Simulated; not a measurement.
Structures of equal composition on the (111) surface of germanium: C on one of 4 surface atoms, H on every dangling bond; C on one of 4 atoms under the surface, H on every dangling bond. The slabs share one bottom face, and each structure is named by its start. These are constructed structures in small cells; real faces may alloy, dewet or reconstruct in larger ones, and not all known structures of the face are among them. Slabs of about 15 Å with all that they carry, Fermi-Dirac smearing of 0.025 eV. Bottom of the slabs: germanium without C, H on every dangling bond, free. Relaxed from the named starts with such symmetry as they have, on meshes of like density; energies extrapolated to zero smearing; no spin-orbit coupling, no U. Spin-polarised runs, if any, are marked in brackets, and their order is one that fits the cell; the others ran without spin. Where a second, spin-polarised start was run, the lower counts.

The numbers are results of PBE (plane waves to 420 eV, PAW), not measurements.

Task: Order them by energy per 1x1 cell (lowest first) at the level PBE.

Result: C on one of 4 surface atoms, H on every dangling bond (0.000 eV, no gap over 0.04 eV on the mesh), C on one of 4 atoms under the surface, H on every dangling bond (0.202 eV, no gap over 0.04 eV on the mesh)
